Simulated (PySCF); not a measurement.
PySCF 2.14.0, unrestricted BP86/def2-svp, df: B(H)3(SMe2) triplet (B.CSC), charge 0, multiplicity 3, 13 atoms. The geometry is a generated start, not checked to be a minimum at this level.

```
Quantity                       Value
-------------------  ---------------
task                          energy
method                          bp86
basis                       def2-svp
two-electron scheme  density fitting
mol.max_memory               3000 MB
mf.max_cycle                     100
mf.conv_tol          1e-09 (default)
mf.grids.level           3 (default)
basis functions                  105
grid points                   149440
```

```xyz
13

B      1.3564     0.3435     1.0267
H      1.9999    -0.6062     1.3268
H      1.6779     0.8506    -0.0001
H      1.1814     1.1020     1.9191
C     -0.1166    -1.3925    -0.8144
S     -0.4359    -0.4045     0.6782
C     -1.2630     1.0123    -0.1123
H      0.4622    -0.8042    -1.5208
H     -1.0599    -1.7107    -1.2483
H      0.4595    -2.2585    -0.5025
H     -0.6159     1.4270    -0.8793
H     -1.4360     1.7540     0.6610
H     -2.2101     0.6874    -0.5341
```

Charge 0 and multiplicity 3 are set for this test and not shown to be the ground state.

With the defaults (mf.DIIS = CDIIS, mf.level_shift = 0, mf.diis = true, mf.diis_space = 8, newton = off, mf.init_guess = minao, mf.damp = 0, mf.diis_start_cycle = 1) it converges in 15 Fock builds. One run each on 2 threads, 1 BLAS thread, with these changes:
- mf.level_shift = 0.3 Hartree
- mf.DIIS = EDIIS
- mf.init_guess = atom
- newton = Hessian by the SCF's own integrals
- mf.diis_space = 20
- mf.level_shift = 1 Hartree
- mf.diis = false, mf.damp = 0.7, mf.diis_start_cycle = 999
- mf.diis = false
- mf.init_guess = sap

Which runs fail or end elsewhere than the default run?

No convergence: mf.DIIS = EDIIS; mf.level_shift = 1 Hartree; mf.diis = false (the run ends without SCF convergence in 100 cycles). The rest reach the solution of the defaults.

```json
[
 {"setting": "mf.diis_space = 20", "Fock builds": "14", "end": "same solution"},
 {"setting": "the defaults", "Fock builds": "15", "end": "same solution"},
 {"setting": "mf.init_guess = atom", "Fock builds": "16", "end": "same solution"},
 {"setting": "mf.init_guess = sap", "Fock builds": "17", "end": "same solution"},
 {"setting": "mf.diis = false, mf.damp = 0.7, mf.diis_start_cycle = 999", "Fock builds": "32", "end": "same solution"},
 {"setting": "newton = Hessian by the SCF's own integrals", "Fock builds": "51", "end": "same solution"},
 {"setting": "mf.level_shift = 0.3 Hartree", "Fock builds": "88", "end": "same solution"},
 {"setting": "mf.DIIS = EDIIS", "Fock builds": "101", "end": "no convergence"},
 {"setting": "mf.level_shift = 1 Hartree", "Fock builds": "101", "end": "no convergence"},
 {"setting": "mf.diis = false", "Fock builds": "101", "end": "no convergence"}
]
```

Under newton the count holds the products with the orbital Hessian.
